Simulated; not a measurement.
O on the 1x1 (0001) surface of TiB2 (cut with top plane Ti), one in a 1x1 cell, energies for each (8.0 Å²). Energies are against ½ O2(g), without zero-point or thermal terms; each row is named by its start. Symmetry kept O from sliding sideways during relaxation, so the bridge and top rows need not be stable sites. Only the top Ti run was spin-polarised (it ended with 0.9 μB a cell).

Computed with PBE (plane waves to 420 eV, PAW).

Q: Which site binds most strongly?
A. over B at depth 1.5 Å
B. bridge Ti-Ti (span 3.0 Å)
C. top Ti

A: A, over B at depth 1.5 Å. Adsorption energies: over B at depth 1.5 Å -4.79 eV; bridge Ti-Ti (span 3.0 Å) -4.27 eV; top Ti -2.57 eV.
